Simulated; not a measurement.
A relaxation of cell and atoms of BaCd₂P₂ (P-3m1, 5 atoms in the cell) with the program.

Level of theory: LDA (PW92), PAW files made with PBE (plane waves).

```
Ba(CdP)2
1.0
    4.39505     0.00000     0.00000
   -2.19752     3.80622     0.00000
    0.00000     0.00000     7.54251
Ba Cd P
1 2 2
Cartesian
  0.00000   0.00000   0.00000
  2.19753   1.26874   2.78839
  0.00000   2.53748   4.75412
  2.19753   1.26874   5.51787
  0.00000   2.53748   2.02464
```

Reference input (self-consistent single point, DFT, LDA (PW92), plane waves, PAW files made with PBE): kpoints.mp_grid.grid = 5 5 3; hamiltonian.xc = lda; hamiltonian.pseudopotentials = {kind: paw} (an earlier, softer set of the program's PAW files); scf.occupations.method = fermi_dirac; scf.occupations.width = 0.01 eV. This run's input differs from it in these lines:

```diff
@@ -23,2 +23,4 @@
     width: 0.01
+relax:
+  cell: {}
 output:
```

Output, abridged:

```
   [... SCF lines of the steps left out ...]
relax step   1: F+E_penalty+E_count = -23470.59448610 eV  Δ(F+E_penalty+E_count) = +0.000e0 eV  max|allowed force component| = 3.739e-2 eV/Å  Δτ_max = 0.0000 Å  P = -3.036 GPa  Ω = 126.175 Å³  (9 SCF iters, dr2 threshold 1.00e-7 eV, accepted)
relax step   2: F+E_penalty+E_count = -23470.64560985 eV  Δ(F+E_penalty+E_count) = -5.112e-2 eV  max|allowed force component| = 1.416e-1 eV/Å  Δτ_max = 0.0454 Å  P = +1.500 GPa  Ω = 116.796 Å³  energy of the carried Pulay correction = +1.329e-3 eV  [...]
   [... lines left out ...]
relax step   6: F+E_penalty+E_count = -23470.66334968 eV  Δ(F+E_penalty+E_count) = -1.907e-5 eV  max|allowed force component| = 1.957e-4 eV/Å  Δτ_max = 0.0011 Å  P = -0.001 GPa  Ω = 119.478 Å³  energy of the carried Pulay correction = +9.388e-4 eV  [...]
relax step   7: F+E_penalty+E_count = -23470.66242119 eV  Δ(F+E_penalty+E_count) = +9.285e-4 eV  max|allowed force component| = 2.356e-4 eV/Å  Δτ_max = 0.0000 Å  P = -0.002 GPa  Ω = 119.478 Å³  stress off target by 2.81e-3 GPa  SCF on the basis [...]
basis re-selected at this cell: Δ(F+E_penalty+E_count) = +9.285e-4 eV, ΔP = -0.001 GPa vs the last step
the relaxation is at rest under the 12 symmetry operations that the run kept from its start: a minimum is not shown …
Stability not checked: this state was not tested for a lower state beside it, because too few of the mixer's solves of this state at the end of the SCF gave a …
Free energy (F): -23470.662421 eV
Internal energy: -23470.662421 eV  (E = F + TS)
   [... lines left out ...]
Fermi energy:    10.476923 eV
  cell:  # Å, volume = 119.4781 Å³
   [... lines left out ...]
    - { symbol: Cd, position: [0.6666666666666665, 0.3333333333333333, 0.3685334614058933] }
    - { symbol: Cd, position: [0.33333333333333326, 0.6666666666666666, 0.6314665385941067] }
    - { symbol: P, position: [0.6666666666666665, 0.3333333333333333, 0.7349712035065857] }
    - { symbol: P, position: [0.33333333333333326, 0.6666666666666666, 0.26502879649341415] }
```

The run converged. 

Summary of the result:
- Free energy E − TS (on the zero of these files): -23470.6624 eV
- Top of the valence band (on the code's own zero): 10.10 eV
- Gap on the k-point mesh: 0.75 eV
- Pressure: 0.00 GPa
- Final cell: a = 4.322 Å, b = 4.322 Å, c = 7.387 Å, α = 90.00°, β = 90.00°, γ = 120.00°
- Final volume per atom: 23.90 Å³
- Relaxation steps: 7

The starting cell comes from a database of computed structures (which also holds hypothetical and non-ambient phases and stackings), without a prior relaxation at this level. Its lattice was rescaled by a random factor within 2.5 % of one. The relaxation keeps the symmetry of its start, so its end need not be a minimum. The program's pressure includes its estimate of the finite-basis (Pulay) stress.

Cost on one core of a shared machine: roughly 40 s.

Keys are those of the program.
